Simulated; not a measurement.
The reference is GaP in the zinc blende structure (space group F-43m, No. 216; a = 5.506 Å). Axes: x, y, z lie along the cube axes.

Method: Kohn–Sham DFT with the PBE functional, run with PAW and 420 eV plane waves, no spin-orbit coupling.

Base values:

The electron mass is 0.10 mₑ (at Γ). The valley order is Γ 1.58 eV; L along ⟨111⟩ 1.58 eV; a point along ⟨100⟩, about 1.0 Å⁻¹ from Γ 1.64 eV.

One thing is altered: uniaxial strain ε_zz = +1.50 %, all other strain components held at zero; the atoms relax in the strained cell.

Q: What does the calculation give for the energy relative to the base, electron mass and valley order after the change?

A: The energy grows by 1.8 meV/atom; the electron mass becomes 0.094 mₑ (at Γ) (base: 0.10 mₑ (at Γ)); the valley order (the lowest conduction-band minima on the path, energy above the VBM, named in the base's zone) becomes Γ 1.43 eV; L along [111] 1.51 eV; a point along [010], about 1.0 Å⁻¹ from Γ 1.60 eV; a point along [001], about 1.0 Å⁻¹ from Γ 1.72 eV (base: Γ 1.58 eV; L along ⟨111⟩ 1.58 eV; a point along ⟨100⟩, about 1.0 Å⁻¹ from Γ 1.64 eV).

Effective masses come from finite differences of ±0.01 Å⁻¹. No phonon test of stability was made.
